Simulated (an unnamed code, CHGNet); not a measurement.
**Volume per atom of LiAlO₂ (R-3m, No. 166; start mp-8001; the layered α phase, which has been made) at several levels of theory**

No measured value is used here.

| level (code) | value (Å³/atom) |
|---|---|
| CHGNet-r²SCAN (CHGNet) | 7.94 |
| LDA (unnamed code) | 7.73 |
| PBE (unnamed code) | 8.27 |
| PBEsol (unnamed code) | 8.04 |
| PBE-D4 (unnamed code) | 8.05 |
| r²SCAN (unnamed code) | 7.99 |
| r²SCAN-D4 (unnamed code) | 7.92 |
| HSE06 (unnamed code) | 7.97 |

CHGNet-r²SCAN, LDA, PBE, PBEsol, PBE-D4, r²SCAN, r²SCAN-D4, HSE06: the relaxation could not lower the start's symmetry, so the cell can be a saddle point above a distorted one. K meshes differ between the levels. The unnamed code's density-functional and Hartree–Fock values are scalar-relativistic unless marked +SOC, with PAW data made under PBE.

Machine-learned potentials (CHGNet-r²SCAN) are trained on DFT data, which may include these solids.

A start named mp-… is a Materials Project structure.

The unnamed code is a quantum-chemistry and plane-wave program.
